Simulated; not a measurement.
Consider LiF in the rock salt structure (space group Fm-3m, No. 225).

```xyz
2
Lattice="0.0000 2.0340 2.0340 2.0340 0.0000 2.0340 2.0340 2.0340 0.0000" Properties=species:S:1:pos:R:3 pbc="T T T"
Li     0.0000     0.0000     0.0000
F      2.0340     2.0340     2.0340
```

Cartesian axes are those of the cell as printed.

Method: PBE (plane waves to 420 eV, PAW, without spin-orbit coupling).

For the base:

| Quantity | Result |
|---|---|
| Band gap | 8.83 eV |
| Shortest interatomic distance | 2.034 Å |
| Gap character | direct at Γ |

The change: biaxial strain +1.50 %, plane normal [001], relaxed out of plane (Cartesian); in-plane vectors clamped, the third vector and the atoms free.

### Question
Predict the new energy relative to the base, band gap, valence-band top at Γ, shortest interatomic distance and gap character.

### Answer
The energy rises by 1.3 meV/atom; the band gap falls by 0.17 eV, from 8.83 eV to 8.66 eV; the valence-band top at Γ (three highest levels, from the VBM) comes out as 0.00, 0.00, -0.07 eV; the shortest interatomic distance drops by 0.025 Å to 2.009 Å; the gap character is still direct at Γ.

Stability against distortions was not tested. k-point labels follow each cell's own Brillouin zone.

The program is an electronic-structure code.
